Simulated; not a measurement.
Input and output of a self-consistent single point for NiBi (P6_3/mmc, 4 atoms in the cell) (unnamed code).

Method of the run: LDA (PW92) with spin-orbit coupling, PAW files made with PBE (plane waves; the unnamed code).

```yaml
crystal:
  lattice:
    - [4.06194, 0.00000, 0.00000]
    - [-2.03097, 3.51774, 0.00000]
    - [0.00000, 0.00000, 5.17249]
  atoms:
    - { symbol: Ni, position: [0.00000, 0.00000, 0.50000] }
    - { symbol: Ni, position: [0.00000, 0.00000, 0.00000] }
    - { symbol: Bi, position: [0.33333, 0.66667, 0.25000] }
    - { symbol: Bi, position: [0.66667, 0.33333, 0.75000] }
```

Reference input (self-consistent single point, DFT, LDA (PW92), plane waves, PAW files made with PBE): basis.ecutwfc = 30.9 Ry; kpoints.mp_grid.grid = 10 10 7; hamiltonian.xc = lda; hamiltonian.pseudopotentials = {kind: paw} (an earlier, softer set of the program's PAW files); scf.occupations.method = fermi_dirac; scf.occupations.width = 0.0073 Ry. This run's input differs from it in these lines:

Unnamed-code input:
```diff
@@ -17,3 +17,6 @@
   xc: lda
-  pseudopotentials: { paw: { folder: ./paw }, kind: paw }
+  pseudopotentials: { paw: { folder: ./paw }, kind: paw_fr }
+magnetization:
+  noncollinear: true
+  spin_orbit: true
 scf:
```

Output, abridged:

```
SCF iter   1: F=—  HF=-35808.027195 eV  |F-HF|=—  |Δ(HF+E_count)|=         —  Δρ=2.06e-1  dr2=3.00e1  dr2_m=0.00e0 (ungated)  ethr=3.10e-3  |M|=0.00e0 ∫|m|=0.00e0 μB  |m|>n=0.0e0 m-floor=0.0e0 τ_xc=0.0e0  β_m=0.30  ⟨swp⟩=7.1  Hψ=10811  notcnv=0  defer=122
all-band conjugate gradients solve this SCF's bands
preconditioner: auto → Kerker (q_TF=auto, 2.677 Å⁻¹)
spin=Noncollinear: Kerker preconditioning applied to the charge; magnetization (m_x, m_y, m_z) channels mix plain (no charge-response kernel on spin).
   [... lines left out ...]
SCF iter  11: F=—  HF=-35803.068920 eV  |F-HF|=—  |Δ(HF+E_count)|=   5.78e-6  Δρ=5.05e-5  dr2=1.83e-6  dr2_m=0.00e0 (ungated)  ethr=4.40e-8  |M|=0.00e0 ∫|m|=0.00e0 μB  |m|>n=0.0e0 m-floor=0.0e0 τ_xc=0.0e0  β_m=0.97  ⟨swp⟩=1.1  Hψ=2151  notcnv=0  defer=208
SCF iter  12: F=-35803.068919 eV  HF=-35803.068919 eV  |F-HF|=4.98e-8  |Δ(HF+E_count)|=   1.27e-7  Δρ=9.78e-6  dr2=5.48e-8  dr2_m=0.00e0 (ungated)  ethr=1.52e-10  |M|=0.00e0 ∫|m|=0.00e0 μB  |m|>n=0.0e0 m-floor=0.0e0 τ_xc=0.0e0  ⟨swp⟩=10.1  Hψ=10862  notcnv=0
SCF 1 converged in 12 iterations: F = -35803.068919 eV  dr2 = 5.48e-8
Magnetization: |M| = 0.0000 μB,  M = (+0.0000, +0.0000, +0.0000) μB
Absolute magnetization: 0.0000 μB (∫|m|)
  site 0: m = (+0.0000, +0.0000, +0.0000) μB, |m| = 0.0000 μB  (R = 1.07 Å)
  site 1: m = (+0.0000, +0.0000, +0.0000) μB, |m| = 0.0000 μB  (R = 1.07 Å)
  site 2: m = (+0.0000, +0.0000, +0.0000) μB, |m| = 0.0000 μB  (R = 1.10 Å)
  site 3: m = (+0.0000, +0.0000, +0.0000) μB, |m| = 0.0000 μB  (R = 1.10 Å)
Free energy (F): -35803.068919 eV
Internal energy: -35802.982446 eV  (E = F + TS)
E sigma→0 (E₀):  -35803.025683 eV
Entropy (-TS):   -0.086474 eV (-21.618 meV/atom)
Fermi energy:    15.095322 eV
--- Forces (eV/Å), atoms counted from 1 ---
  atom   1  Ni     0.00000000    -0.00000000     0.00000000
   [... zero for the other atoms too ...]
--- Stress (GPa, compression-positive) ---
       -0.697038       0.000000       0.000000
       -0.000000      -0.697038      -0.000000
        0.000000      -0.000000      -1.311634
  P = ⅓ Tr σ = -0.9019 GPa (-9.019 kbar)
  The stress holds the Pulay correction. Without it, at fixed plane waves, as pw.x and ABINIT print it: P = -1.0012 GPa
```

The run converged in 12 iterations. Against the reference run the pressure goes from -1.05 to -0.90 GPa.

The starting cell comes from a database of computed structures (which also holds hypothetical and non-ambient phases and stackings), without a prior relaxation at this level. Its lattice was rescaled by a random factor within 2.5 % of one. The unnamed code's pressure includes its estimate of the finite-basis (Pulay) stress.

Cost on one core of a shared machine: roughly 40 s.
